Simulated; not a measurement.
# Defect calculation: H interstitial in zinc-blende BN

Method: PBE, PAW (plane waves to 420 eV). A 2×2×2 supercell of 64 sites was used; the energies come from a 2×2×2 shifted sampling of its zone. Site at the start: void with 4N nearest. Charged cells carry a point-charge image correction with potential alignment at far atoms. Dielectric constants: PBE linear response of the host. Host gap at this level: 4.46 eV. These values are not converged in cell size to better than tenths of an eV. Levels are measured in PBE's own, too narrow, gap. Spin–orbit coupling is left out. Each state is the lowest found from its start.

Formation energies E_f are given with the Fermi level at the valence-band maximum. Chemical conditions: N-rich (Δμ(H) = -0.34 eV, bounded by NH3 molecule; only phases computed here count, gases as isolated molecules at 0 K). Reference phases: H: H2 molecule in a box.

The name describes the start; the neighbours show where the added atom ended.

```csv
charge,moment (μB),largest move off a lattice site (Å),neighbours of the added atom at the end (Å),image correction with alignment (eV),"E_f, N-rich (eV)"
+1,not spin-polarised,0.42,"N 1.01, B 1.40, N 1.74, B 1.87, B 1.87",0.38,2.35
0,1.0,0.50,"N 1.05, B 1.31",0.00,5.41
−1,not spin-polarised,0.45,"B 1.10, N 1.35",0.30,9.75
```

Not the lowest form: the same atoms on another site or from another start ended lower in total energy at charge −1. By how much is uncertain, since the potential alignment of that other form is doubtful. The levels below are those of this configuration alone.

Transition levels above the valence-band maximum: ε(+1/0) = 3.06 eV; ε(0/−1) = 4.34 eV.
